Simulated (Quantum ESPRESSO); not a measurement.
Input and output of a self-consistent single point for Ge₄Ir (P3_121, 15 atoms in the cell) (Quantum ESPRESSO).

Method: PBEsol, PSlibrary PAW (PBE) pseudopotentials (plane waves; Quantum ESPRESSO).

```xyz
15
Lattice="6.2347 0.0000 0.0000 -3.1174 5.3994 0.0000 0.0000 0.0000 7.8000" Properties=species:S:1:pos:R:3 pbc="T T T"
Ge    -1.9202     3.3259     5.2000
Ge     1.1971     2.0735     0.0000
Ge     3.8405     0.0000     2.6000
Ge    -0.2323     0.4024     5.2000
Ge     2.8851     4.9971     0.0000
Ge     0.4646     0.0000     2.6000
Ge     4.0505     1.4121     6.8856
Ge     2.9866     2.8018     1.6857
Ge     2.3150     1.1856     4.2857
Ge    -0.8024     4.2139     0.9143
Ge     0.9332     3.9874     6.1143
Ge    -0.1308     2.5976     3.5143
Ir     2.1292     3.6878     3.9000
Ir     1.9764     0.0000     6.5000
Ir    -0.9882     1.7116     1.3000
```

Reference input (self-consistent single point, DFT, PBEsol, plane waves, PSlibrary PAW (PBE) pseudopotentials): ecutwfc = 35 Ry; ecutrho = 350 Ry; occupations = smearing; smearing = cold; degauss = 0.0099958 Ry; input_dft = pbesol; potentials = {Ge: Ge.pbe-n-kjpaw_psl.1.0.0.UPF, Ir: Ir.pbe-n-kjpaw_psl.1.0.0.UPF}; K_POINTS = automatic 5 5 4 0 0 0; conv_thr = 1e-10 Ry. This run's input differs from it in these lines:

```diff
@@ -18,3 +18,3 @@
     smearing = 'cold'
-    degauss = 0.0099958
+    degauss = 0.036749
     input_dft = 'pbesol'
```

Output, abridged:

```
     Self-consistent Calculation

     iteration #  1     ecut=    35.00 Ry     beta= 0.70

     Threshold (ethr) on eigenvalues was too large:
     Diagonalizing with lowered threshold

     total energy              =   -4067.62211803 Ry
     estimated scf accuracy    <       0.59536030 Ry

     iteration #  2     ecut=    35.00 Ry     beta= 0.70

     total energy              =   -4067.26290677 Ry
     estimated scf accuracy    <       4.45464960 Ry

     iteration #  3     ecut=    35.00 Ry     beta= 0.70

     total energy              =   -4067.93028073 Ry
     estimated scf accuracy    <       0.00700665 Ry

   [... 10 blocks of this kind left out ...]

     iteration # 14     ecut=    35.00 Ry     beta= 0.70

     total energy              =   -4067.94177115 Ry
     estimated scf accuracy    <          1.4E-10 Ry

     iteration # 15     ecut=    35.00 Ry     beta= 0.70
     End of self-consistent calculation

     the Fermi energy is     9.4719 ev

!    total energy              =   -4067.94177115 Ry
     estimated scf accuracy    <          1.0E-11 Ry
     smearing contrib. (-TS)   =       0.01118220 Ry
     internal energy E=F+TS    =   -4067.95295335 Ry

     convergence has been achieved in  15 iterations

     Forces acting on atoms (cartesian axes, Ry/au):

     atom    1 type  1   force =    -0.00089103    0.00154332    0.00000000
     atom    2 type  1   force =    -0.00089103   -0.00154332    0.00000000
     atom    3 type  1   force =     0.00178207    0.00000000    0.00000000
     atom    4 type  1   force =    -0.00382120    0.00661852    0.00000000
     atom    5 type  1   force =    -0.00382120   -0.00661852    0.00000000
   [... lines left out ...]

     Total force =     0.016928     Total SCF correction =     0.000002

          total   stress  (Ry/bohr**3)                   (kbar)     P=       -5.72
  -0.00004778  -0.00000000   0.00000000           -7.03       -0.00        0.00
  -0.00000000  -0.00004778   0.00000000           -0.00       -7.03        0.00
   0.00000000   0.00000000  -0.00002115            0.00        0.00       -3.11

   JOB DONE.
```

The run converged in 15 iterations. Against the reference run the free energy goes up by 2.8 meV/atom, the pressure goes from -0.46 to -0.57 GPa and the largest force goes from 0.185 to 0.196 eV/Å.

The starting cell comes from a database of computed structures (which also holds hypothetical and non-ambient phases and stackings), without a prior relaxation at this level. Spin polarisation is off.

Cost on one core of a shared machine: roughly 5 min.
